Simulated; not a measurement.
The reference is TiC in the rock salt structure (space group Fm-3m, No. 225; a = 4.333 Å; relaxed with 0.1 eV smearing). Axes: x, y, z lie along the cube axes.

The values are results of DFT with PBE, PAW potentials and a 420 eV plane-wave cutoff, no spin-orbit coupling, not measurements.

It is then changed as follows: tensile biaxial strain of 1.67 % in the plane normal to [111], as in epitaxy on a mismatched substrate; the out-of-plane cell vector and the atoms relax.

Question: What happens to the out-of-plane strain?

Answer: The out-of-plane strain amounts to -0.96 %.

Question: Predict the new in-plane stress.

Answer: The mean in-plane stress (compression positive) comes out as -8.4 GPa.

Whether these cells are dynamically stable was not tested. All final runs are without spin polarisation.
